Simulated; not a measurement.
Si, element substitutions

Start from Si in the diamond structure (space group Fd-3m, No. 227; a = 5.470 Å).

Each row replaces one element on all its sites; cell and atoms are relaxed.

Level of theory: PBE (PAW, no spin-orbit coupling).

```
case     shortest interatomic distance      density
-------  -----------------------------  -----------
base                           2.369 Å   2.28 g/cm³
Si → Ge                        2.495 Å   5.05 g/cm³
Si → Pt                        2.501 Å  13.45 g/cm³
Si → Sn                        2.882 Å   5.35 g/cm³
```

No phonon test of stability was made. As relaxed here, Pt is a hypothetical phase, not in the database extracts checked. The final runs are not spin-polarised. Pt lies near a magnetic instability that expansion can trigger; it was not tested. Pt has a high density of states at the Fermi level and may be magnetic at this level.
